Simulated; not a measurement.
## Alloy series in TiTe2

Consider TiTe2 in the CdI2 type structure (space group P-3m1, No. 164; a = 3.784 Å, c = 6.602 Å; layered, stacked along the Cartesian z axis).

The other end (x = 1) is TiSb2 in the CdI2 type structure (space group P-3m1, No. 164; a hypothetical phase, not in the database extracts checked; layered, stacked along the Cartesian z axis): 22.85 Å³/atom, gap zero; this end may not be an ambient phase.

Sb replaces a fraction x of Te; each row is one arrangement (x, atoms in the cell, starting space group or random), fully relaxed.

All numbers come from r2SCAN+rVV10/PAW, scalar-relativistic without spin-orbit coupling.

Notes on the quantities. mixing energy: to 0.01 eV only: unlike meshes or grids; against an end that may be hypothetical; deviation of the volume from the linear: Vegard-type) interpolation.

| case | mixing energy | deviation of the volume from the linear | shortest interatomic distance |
|---|---|---|---|
| base | – | – | 2.765 Å |
| x(Sb) = 0.25, 6 atoms, Cm | +0.02 eV/atom | +0.5 % | 2.747 Å |
| x(Sb) = 0.5, 6 atoms, P2_1/m | +0.03 eV/atom | +0.1 % | 2.716 Å |
| x(Sb) = 0.5, 6 atoms, P-3m1 | +0.03 eV/atom | +1.4 % | 2.750 Å |
| x(Sb) = 0.75, 6 atoms, Pm | +0.02 eV/atom | +1.0 % | 2.708 Å |

These are small ordered cells, not random alloys; other orderings at the same x differ. No phonon test of stability was made. All final runs are without spin polarisation. An odd electron count without spin: Ti2SbTe3 and Ti2Sb3Te. TiSb2, TiSbTe and Ti2Sb3Te have a high density of states at the Fermi level and may be magnetic at this level.
